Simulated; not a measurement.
Start of a relaxation of Ga(P,As) alloy cell Ga8AsP7 (zinc blende start), prepared with a machine-learned potential:

```yaml
crystal:
  lattice:
    - [11.07246, -0.00001, -0.00001]
    - [-0.00001, 11.07250, -0.00010]
    - [-0.00001, -0.00010, 11.07230]
  atoms:
    - { symbol: Ga, position: [0.50099, 0.99986, 0.99966] }
    - { symbol: Ga, position: [0.74966, 0.25135, 0.00000] }
    - { symbol: Ga, position: [0.74898, 0.01009, 0.24918] }
    - { symbol: Ga, position: [0.00585, 0.00559, 0.99414] }
    - { symbol: Ga, position: [0.25089, 0.25123, 0.99941] }
    - { symbol: Ga, position: [0.49908, 0.49865, 0.99910] }
    - { symbol: Ga, position: [0.74410, 0.74434, 0.99374] }
    - { symbol: Ga, position: [0.25548, 0.00514, 0.24433] }
    - { symbol: Ga, position: [0.50067, 0.25202, 0.24934] }
    - { symbol: Ga, position: [0.74935, 0.49866, 0.24983] }
    - { symbol: Ga, position: [0.49469, 0.00558, 0.50563] }
    - { symbol: Ga, position: [0.74860, 0.25171, 0.50104] }
    - { symbol: Ga, position: [0.74902, 0.00026, 0.75076] }
    - { symbol: Ga, position: [0.99942, 0.49960, 0.00002] }
    - { symbol: Ga, position: [0.24982, 0.74915, 0.99973] }
    - { symbol: Ga, position: [0.00087, 0.25136, 0.24937] }
    - { symbol: Ga, position: [0.25032, 0.49899, 0.24932] }
    - { symbol: Ga, position: [0.49456, 0.74479, 0.24483] }
    - { symbol: Ga, position: [0.98976, 0.00014, 0.50051] }
    - { symbol: Ga, position: [0.25447, 0.25640, 0.49521] }
    - { symbol: Ga, position: [0.50136, 0.49975, 0.49995] }
    - { symbol: Ga, position: [0.75429, 0.74411, 0.50529] }
    - { symbol: Ga, position: [0.25524, 0.99541, 0.75566] }
    - { symbol: Ga, position: [0.50007, 0.25057, 0.75057] }
    - { symbol: Ga, position: [0.74931, 0.49939, 0.75037] }
    - { symbol: Ga, position: [0.99994, 0.73897, 0.24960] }
    - { symbol: Ga, position: [0.00105, 0.49868, 0.50098] }
    - { symbol: Ga, position: [0.25555, 0.74399, 0.50571] }
    - { symbol: Ga, position: [0.99475, 0.25636, 0.75503] }
    - { symbol: Ga, position: [0.25026, 0.49975, 0.75059] }
    - { symbol: Ga, position: [0.50087, 0.74880, 0.75063] }
    - { symbol: Ga, position: [0.00071, 0.74952, 0.75069] }
    - { symbol: P, position: [0.62321, 0.12784, 0.12304] }
    - { symbol: P, position: [0.87490, 0.37510, 0.12490] }
    - { symbol: P, position: [0.87395, 0.12947, 0.37507] }
    - { symbol: P, position: [0.12615, 0.12780, 0.12384] }
    - { symbol: P, position: [0.37507, 0.37510, 0.12465] }
    - { symbol: P, position: [0.62384, 0.62217, 0.12386] }
    - { symbol: As, position: [0.87483, 0.87485, 0.12248] }
    - { symbol: P, position: [0.37639, 0.12762, 0.37390] }
    - { symbol: P, position: [0.62488, 0.37514, 0.37499] }
    - { symbol: P, position: [0.87442, 0.62065, 0.37636] }
    - { symbol: P, position: [0.62497, 0.12638, 0.62648] }
    - { symbol: P, position: [0.87367, 0.37636, 0.62488] }
    - { symbol: P, position: [0.87341, 0.12638, 0.87515] }
    - { symbol: P, position: [0.12666, 0.62224, 0.12321] }
    - { symbol: P, position: [0.37512, 0.87489, 0.12228] }
    - { symbol: P, position: [0.12474, 0.37633, 0.37380] }
    - { symbol: P, position: [0.37517, 0.62216, 0.37503] }
    - { symbol: As, position: [0.62387, 0.87459, 0.37597] }
    - { symbol: As, position: [0.12542, 0.12633, 0.62619] }
    - { symbol: P, position: [0.37641, 0.37633, 0.62543] }
    - { symbol: P, position: [0.62468, 0.62342, 0.62633] }
    - { symbol: P, position: [0.87362, 0.87361, 0.62814] }
    - { symbol: P, position: [0.37647, 0.12552, 0.87621] }
    - { symbol: P, position: [0.62478, 0.37499, 0.87498] }
    - { symbol: P, position: [0.87527, 0.62350, 0.87383] }
    - { symbol: As, position: [0.12654, 0.87412, 0.37488] }
    - { symbol: P, position: [0.12497, 0.62355, 0.62646] }
    - { symbol: P, position: [0.37655, 0.87367, 0.62731] }
    - { symbol: P, position: [0.12538, 0.37637, 0.87613] }
    - { symbol: P, position: [0.37498, 0.62471, 0.87502] }
    - { symbol: P, position: [0.62377, 0.87522, 0.87386] }
    - { symbol: P, position: [0.12592, 0.87336, 0.87513] }
```

Method: PBE (plane waves to 420 eV, PAW). No spin–orbit coupling. Its k-point mesh 2×2×2 shifted by 0.5, 0.5, 0.5, Fermi–Dirac width 0.01 eV.

Held fixed: nothing of the cell; free forces relaxed under 0.03 eV/Å.

### Question
What does it relax into, and how much energy is released?

### Answer
The energy falls by 0.091 eV, and the end has space group P1.

```yaml
crystal:
  lattice:
    - [11.06912, 0.00002, 0.00005]
    - [0.00002, 11.06956, -0.00026]
    - [0.00005, -0.00026, 11.06901]
  atoms:
    - { symbol: Ga, position: [0.50094, 0.99995, 0.99986] }
    - { symbol: Ga, position: [0.74956, 0.25074, 0.99995] }
    - { symbol: Ga, position: [0.74930, 0.00705, 0.24945] }
    - { symbol: Ga, position: [0.00389, 0.00346, 0.99614] }
    - { symbol: Ga, position: [0.25053, 0.25104, 0.99954] }
    - { symbol: Ga, position: [0.49942, 0.49894, 0.99942] }
    - { symbol: Ga, position: [0.74616, 0.74657, 0.99608] }
    - { symbol: Ga, position: [0.25342, 0.00340, 0.24641] }
    - { symbol: Ga, position: [0.50053, 0.25129, 0.24947] }
    - { symbol: Ga, position: [0.74948, 0.49915, 0.24998] }
    - { symbol: Ga, position: [0.49640, 0.00342, 0.50381] }
    - { symbol: Ga, position: [0.74922, 0.25127, 0.50064] }
    - { symbol: Ga, position: [0.74927, 0.99997, 0.75058] }
    - { symbol: Ga, position: [0.99991, 0.49984, 0.99996] }
    - { symbol: Ga, position: [0.24957, 0.74947, 0.99989] }
    - { symbol: Ga, position: [0.00061, 0.25085, 0.24981] }
    - { symbol: Ga, position: [0.25007, 0.49934, 0.24943] }
    - { symbol: Ga, position: [0.49662, 0.74666, 0.24661] }
    - { symbol: Ga, position: [0.99302, 0.00004, 0.50012] }
    - { symbol: Ga, position: [0.25288, 0.25406, 0.49662] }
    - { symbol: Ga, position: [0.50103, 0.49990, 0.49997] }
    - { symbol: Ga, position: [0.75275, 0.74601, 0.50351] }
    - { symbol: Ga, position: [0.25348, 0.99657, 0.75355] }
    - { symbol: Ga, position: [0.50011, 0.25047, 0.75048] }
    - { symbol: Ga, position: [0.74947, 0.49949, 0.75006] }
    - { symbol: Ga, position: [0.00014, 0.74252, 0.24966] }
    - { symbol: Ga, position: [0.00063, 0.49885, 0.50063] }
    - { symbol: Ga, position: [0.25368, 0.74646, 0.50388] }
    - { symbol: Ga, position: [0.99663, 0.25431, 0.75329] }
    - { symbol: Ga, position: [0.25001, 0.49963, 0.75053] }
    - { symbol: Ga, position: [0.50056, 0.74943, 0.75017] }
    - { symbol: Ga, position: [0.00056, 0.74991, 0.75053] }
    - { symbol: P, position: [0.62392, 0.12726, 0.12379] }
    - { symbol: P, position: [0.87494, 0.37508, 0.12485] }
    - { symbol: P, position: [0.87394, 0.12830, 0.37503] }
    - { symbol: P, position: [0.12607, 0.12717, 0.12385] }
    - { symbol: P, position: [0.37507, 0.37507, 0.12477] }
    - { symbol: P, position: [0.62394, 0.62282, 0.12388] }
    - { symbol: As, position: [0.87496, 0.87494, 0.12308] }
    - { symbol: P, position: [0.37608, 0.12715, 0.37403] }
    - { symbol: P, position: [0.62491, 0.37513, 0.37501] }
    - { symbol: P, position: [0.87491, 0.62172, 0.37605] }
    - { symbol: P, position: [0.62487, 0.12614, 0.62613] }
    - { symbol: P, position: [0.87398, 0.37600, 0.62522] }
    - { symbol: P, position: [0.87401, 0.12617, 0.87501] }
    - { symbol: P, position: [0.12602, 0.62280, 0.12386] }
    - { symbol: P, position: [0.37508, 0.87493, 0.12294] }
    - { symbol: P, position: [0.12513, 0.37602, 0.37404] }
    - { symbol: P, position: [0.37508, 0.62292, 0.37499] }
    - { symbol: As, position: [0.62405, 0.87487, 0.37589] }
    - { symbol: As, position: [0.12515, 0.12608, 0.62604] }
    - { symbol: P, position: [0.37602, 0.37602, 0.62513] }
    - { symbol: P, position: [0.62493, 0.62378, 0.62610] }
    - { symbol: P, position: [0.87390, 0.87392, 0.62711] }
    - { symbol: P, position: [0.37606, 0.12518, 0.87593] }
    - { symbol: P, position: [0.62488, 0.37505, 0.87497] }
    - { symbol: P, position: [0.87491, 0.62386, 0.87406] }
    - { symbol: As, position: [0.12603, 0.87413, 0.37504] }
    - { symbol: P, position: [0.12512, 0.62382, 0.62614] }
    - { symbol: P, position: [0.37611, 0.87395, 0.62700] }
    - { symbol: P, position: [0.12504, 0.37602, 0.87588] }
    - { symbol: P, position: [0.37503, 0.62476, 0.87499] }
    - { symbol: P, position: [0.62402, 0.87486, 0.87413] }
    - { symbol: P, position: [0.12600, 0.87401, 0.87505] }
```
